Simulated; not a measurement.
A 72-atom cell of As on the Se site in orthorhombic SnSe, charge −1, off equilibrium (a step of a relaxation). Computed with PBE-D3(BJ), PAW (plane waves to 420 eV). 2×2×2 shifted k-points, no spin polarisation. The relaxation began from host sites, with small random moves.

```
72
Lattice="11.504 0.000 0.000 0.000 12.513 0.000 0.000 0.000 13.143" Properties=species:S:1:pos:R:3 pbc="T T T"
Sn     1.367     1.029     0.479
Sn     4.387     3.188     2.610
Sn     7.102     1.035     1.770
Sn    10.162     3.126     3.901
As     1.595     3.100     2.276
Se     4.095     0.989     0.133
Se     7.394     3.119     4.268
Se     9.889     0.998     2.050
Sn     1.323     1.074     4.763
Sn     4.392     3.131     7.000
Sn     7.108     1.044     6.141
Sn    10.144     3.124     8.334
Se     1.649     3.123     6.684
Se     4.150     1.015     4.457
Se     7.403     3.129     8.651
Se     9.868     1.050     6.460
Sn     1.358     1.043     9.175
Sn     4.388     3.129    11.375
Sn     7.110     1.051    10.533
Sn    10.147     3.120    12.725
Se     1.639     3.127    11.072
Se     4.108     1.052     8.872
Se     7.399     3.121    13.031
Se     9.869     1.043    10.847
Sn     1.345     5.262     0.387
Sn     4.405     7.298     2.611
Sn     7.112     5.221     1.768
Sn    10.142     7.300     3.954
Se     1.645     7.307     2.300
Se     4.154     5.196     0.148
Se     7.388     7.302     4.264
Se     9.823     5.258     2.090
Sn     1.364     5.155     4.796
Sn     4.391     7.301     6.986
Sn     7.113     5.217     6.144
Sn    10.142     7.294     8.337
Se     1.639     7.291     6.681
Se     4.109     5.215     4.552
Se     7.391     7.291     8.654
Se     9.862     5.208     6.453
Sn     1.353     5.222     9.180
Sn     4.398     7.291    11.378
Sn     7.106     5.207    10.537
Sn    10.156     7.294    12.721
Se     1.651     7.298    11.065
Se     4.114     5.206     8.871
Se     7.402     7.302    13.035
Se     9.870     5.216    10.837
Sn     1.359     9.391     0.426
Sn     4.393    11.464     2.618
Sn     7.111     9.393     1.769
Sn    10.145    11.473     3.952
Se     1.633    11.467     2.300
Se     4.106     9.383     0.119
Se     7.397    11.478     4.271
Se     9.867     9.378     2.076
Sn     1.350     9.378     4.805
Sn     4.391    11.463     6.991
Sn     7.116     9.384     6.151
Sn    10.154    11.471     8.334
Se     1.643    11.467     6.674
Se     4.118     9.380     4.491
Se     7.394    11.477     8.657
Se     9.854     9.381     6.460
Sn     1.359     9.392     9.186
Sn     4.388    11.473    11.375
Sn     7.106     9.376    10.529
Sn    10.154    11.475    12.718
Se     1.646    11.471    11.056
Se     4.101     9.385     8.872
Se     7.399    11.464    13.029
Se     9.854     9.380    10.842
```

Which atoms (counted from 1) feel the largest forces, and how much energy is released by the end of this relaxation?


| atom | Fx | Fy | Fz | size (eV/Å) |
|---|---|---|---|---|
| Sn25 | 0.13 | -0.54 | 0.41 | 0.69 |
| Sn2 | -0.46 | -0.18 | -0.09 | 0.50 |
| As5 | 0.18 | 0.30 | 0.17 | 0.39 |
| Sn9 | 0.29 | 0.13 | -0.21 | 0.38 |
| Sn1 | -0.15 | 0.35 | -0.01 | 0.38 |
| Se30 | -0.18 | 0.15 | -0.25 | 0.35 |
Relaxation lowers the energy by 0.22 eV.
